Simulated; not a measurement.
## Y interstitial in silicon

Calculation: PBE, PAW (plane waves to 420 eV). Cell: 64 sites, 2×2×2 repeats of a cell of 8 atoms; final energies on a 2×2×2 shifted mesh. Site at the start: void with 4Si nearest. Energies of charged states are corrected for periodic images (point charge plus alignment at distant sites). Dielectric constants: PBE linear response of the host. Host gap at this level: 0.61 eV. A cell of this size leaves errors of a few tenths of an eV. The semilocal functional narrows the gap, so deep levels can fall outside it. Spin–orbit coupling is left out. Charges +1 and −1 were run only without spin polarisation. As the neutral defect ends with a high spin, spin-polarised states of these charges may lie lower, with other distances.

Formation energies E_f are given with the Fermi level at the valence-band maximum. Chemical conditions: impurity bounded by its compound with the host (Δμ(Y) = -1.17 eV, bounded by Y5Si3 (P6_3/mcm); only phases computed here count; silicides richer in silicon, such as YSi and YSi2, weren't among them, and in equilibrium with silicon they would lower Δμ(Y) and raise E_f). Reference phases: Y: hcp Y.

The name describes the start; the neighbours show where the atoms ended.

Charges with a result: +2, +1, 0, −1. Others weren't obtained, and one of them could lie lower, also by skipping a charge.

```tsv
charge	moment (μB)	largest move off a lattice site (Å)	neighbours of the last Y atom of the defect at the end (Å)	image correction with alignment (eV)	E_f, impurity bounded by its compound with the host (eV)
+2†	1.0	0.24	Si 2.57, Si 2.61, Si 2.61, Si 2.61	1.11	–
+1†	not spin-polarised	0.24	Si 2.54, Si 2.62, Si 2.62, Si 2.62	0.43	–
0†	3.0	0.22	Si 2.59, Si 2.59, Si 2.59, Si 2.59	0.00	3.60
−1†	not spin-polarised	0.26	Si 2.57, Si 2.57, Si 2.58, Si 2.64	-0.21	–
```

† Not settled in this cell, so no level is given: charge +2: carriers not clearly localised; charge +1: carriers not clearly localised; charge 0: carriers not clearly localised; charge −1: carriers not clearly localised, level within 0.1 eV of a band edge or past it.

Starting moments that weren't kept: charge 0 began with 1 μB and ended with 3.0.
